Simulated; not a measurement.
Results of PBE-D3(BJ) (PAW) for zinc-blende LiBr (model structure).

Run with plane-wave cutoff 500 eV, 10×10×10 k mesh, gaussian smearing 0.02 eV, scalar-relativistic PAW data made under PBE.

Cell (relaxed at this level):

```xyz
2
Lattice="0.0000 2.8805 2.8805 2.8805 0.0000 2.8805 2.8805 2.8805 0.0000" Properties=species:S:1:pos:R:3 pbc="T T T"
Li     0.0000     0.0000     0.0000
Br     1.4402     1.4402     1.4402
```

Problem. What does this level give for the band gap?

Solution. 
- band gap: 5.11 eV (on the SCF k mesh)

Note: the cell keeps the symmetry of its start, so it can be a saddle point.

Spin–orbit coupling is not included.

Static lattice: no zero-point or thermal effects.

The result took roughly 11 core-seconds.

A model structure was made by putting elements into a prototype or built by hand; it is no filed structure, need not be a known phase, and can be a saddle point held by its symmetry.
